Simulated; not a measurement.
A 120-atom cell of W on the Al site in corundum, charge +1, off equilibrium (a step of a relaxation). These are PBE, PAW (plane waves to 420 eV) values and carry that method's errors. 2×2×2 Γ-centred k-points, spin-polarised from a moment of 2 μB. The relaxation began from the geometry relaxed at the charge before, with small random moves.

```
120
Lattice="9.618 0.000 0.000 -4.809 8.329 0.000 0.000 0.000 13.125" Properties=species:S:1:pos:R:3 pbc="T T T"
W      0.011     0.033     1.971
Al     0.034    -0.023     4.776
Al     0.006     0.005     8.508
Al     0.001    -0.016    11.189
Al    -0.046     2.834     0.195
Al    -0.006     2.823     4.179
Al     0.009     2.785     6.839
Al     0.007     2.774    10.650
Al     2.518     1.438     2.495
Al     2.417     1.384     6.325
Al     2.405     1.394     9.000
Al     2.432     1.423    12.821
O     -0.806     1.311     3.329
O     -1.669     2.893     9.835
O     -0.756     1.493    12.018
O     -1.456     2.781     5.473
O      1.540     0.049     3.355
O      0.737     1.278     9.842
O      0.751     1.497     5.494
O     -0.738     4.062    12.009
O      1.671     0.117     7.659
O      0.913     1.448     1.026
O      1.473     2.779    12.026
O      0.747     4.057     5.473
O      3.151     0.119     1.093
O      1.677     2.666     7.662
O      3.336     0.004     9.834
O      1.655     2.865     3.262
O      3.879     1.389     7.651
O      3.135     2.660     1.095
Al    -2.380     4.176     1.936
Al    -2.409     4.161     4.631
Al    -2.403     4.165     8.498
Al    -2.406     4.172    11.163
Al    -2.362     6.953     0.192
Al    -2.345     6.901     4.165
Al    -2.396     6.936     6.839
Al    -2.404     6.948    10.660
Al     0.001     5.548     2.426
Al     0.008     5.553     6.326
Al     0.003     5.551     8.999
Al    -0.003     5.559    12.862
O     -3.147     5.463     3.273
O     -4.076     7.064     9.846
O     -3.133     5.674    12.021
O     -3.881     6.946     5.495
O     -0.936     4.175     3.280
O     -1.667     5.441     9.832
O     -1.669     5.661     5.468
O     -3.127     8.246    12.027
O     -0.732     4.279     7.653
O     -1.458     5.552     1.080
O     -0.926     6.946    12.012
O     -1.664     8.207     5.472
O      0.729     4.279     1.079
O     -0.727     6.828     7.655
O      0.938     4.169     9.838
O     -0.724     7.050     3.280
O      1.472     5.550     7.656
O      0.739     6.811     1.073
Al     4.821    -0.032     1.929
Al     4.815     0.004     4.641
Al     4.810     0.000     8.487
Al     4.813     0.001    11.154
Al     4.807     2.784     0.235
Al     4.819     2.776     4.171
Al     4.817     2.779     6.828
Al     4.815     2.775    10.669
Al     7.119     1.422     2.425
Al     7.221     1.396     6.325
Al     7.214     1.392     9.001
Al     7.174     1.421    12.835
O      4.120     1.277     3.299
O      3.142     2.895     9.842
O      4.085     1.503    12.023
O      3.338     2.775     5.471
O      6.301    -0.018     3.279
O      5.547     1.278     9.837
O      5.554     1.506     5.477
O      4.066     4.044    12.029
O      6.481     0.118     7.654
O      5.739     1.395     1.099
O      6.272     2.793    12.023
O      5.549     4.057     5.473
O      7.862     0.090     1.077
O      6.482     2.663     7.654
O      8.148     0.000     9.833
O      6.466     2.913     3.284
O      8.688     1.389     7.657
O      7.943     2.673     1.073
Al     2.374     4.171     1.934
Al     2.420     4.172     4.635
Al     2.412     4.166     8.502
Al     2.408     4.162    11.170
Al     2.362     6.879     0.187
Al     2.383     6.940     4.185
Al     2.400     6.938     6.848
Al     2.407     6.947    10.655
Al     4.796     5.437     2.444
Al     4.807     5.544     6.336
Al     4.809     5.560     9.004
Al     4.833     5.528    12.845
O      1.667     5.431     3.283
O      0.732     7.061     9.835
O      1.673     5.666    12.021
O      0.935     6.943     5.477
O      3.869     4.136     3.289
O      3.143     5.441     9.837
O      3.138     5.680     5.470
O      1.663     8.211    12.014
O      4.078     4.284     7.657
O      3.358     5.538     1.103
O      3.899     6.934    12.023
O      3.137     8.227     5.473
O      5.549     4.269     1.091
O      4.076     6.827     7.659
O      5.746     4.169     9.840
O      4.088     6.998     3.352
O      6.284     5.551     7.659
O      5.596     6.775     1.041
```

Task: Which atoms (counted from 1) feel the largest forces, and how much energy is released by the end of this relaxation?

Result: 
| atom | Fx | Fy | Fz | size (eV/Å) |
|---|---|---|---|---|
| Al95 | 0.75 | 0.62 | 0.49 | 1.09 |
| O85 | -0.70 | -0.02 | -0.78 | 1.05 |
| Al99 | 0.27 | 0.99 | -0.16 | 1.03 |
| Al9 | -0.55 | -0.42 | -0.69 | 0.98 |
| O22 | 0.54 | 0.69 | -0.43 | 0.97 |
Relaxation lowers the energy by 0.29 eV.
